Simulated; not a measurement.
**Li2O under a change: biaxial strain +3.14 %, plane normal [001], relaxed out of plane**

Consider Li2O in the anti-fluorite structure (space group Fm-3m, No. 225; a = 4.6261 Å). Axes: x, y, z lie along the cube axes.

Modification: tensile biaxial strain of 3.14 % in the plane normal to [001], as in epitaxy on a mismatched substrate; the out-of-plane cell vector and the atoms relax.

Level of theory: PBE, scalar-relativistic without spin-orbit coupling. Settings: 12×12×12 k-points, 0.05 eV Fermi–Dirac smearing.

```tsv
quantity	base	changed	shift
volume per atom	8.25 Å³	8.74 Å³	+0.485 Å³
shortest interatomic distance	2.003 Å	2.042 Å	+0.039 Å
energy relative to the base (free energy F)	0 meV/atom	+10 meV/atom	+10 meV/atom
pressure (mean of the normal stresses, compression positive)	0.00 GPa	-4.07 GPa	-4.065 GPa
band gap	4.98 eV	4.75 eV	-0.235 eV
gap character	–	indirect, Γ → M	–
electron mass	0.85 mₑ along k, 0.44 mₑ across (at X)	0.83 mₑ along k, 0.46 mₑ across (at X)	–
hole mass	–	0.86 mₑ out of plane, 1.8 mₑ in plane (at Γ)	–
valence-band top at Γ (three highest levels, from the VBM)	0.00, 0.00, 0.00 eV	0.00, -0.10, -0.10 eV	–
out-of-plane strain	–	-0.47 %	–
ratio −ε⊥/ε∥	–	0.15	–
mean in-plane stress (compression positive)	–	-6.1 GPa	–
```

Cost of the whole job for the changed cell (relaxation, final SCF and bands): very roughly 8 core-seconds.

Masses are band curvatures over ±0.01 Å⁻¹ around the edge. Along k means along the line from Γ to the band edge. Whether these cells are dynamically stable was not tested. k-point labels follow each cell's own Brillouin zone.
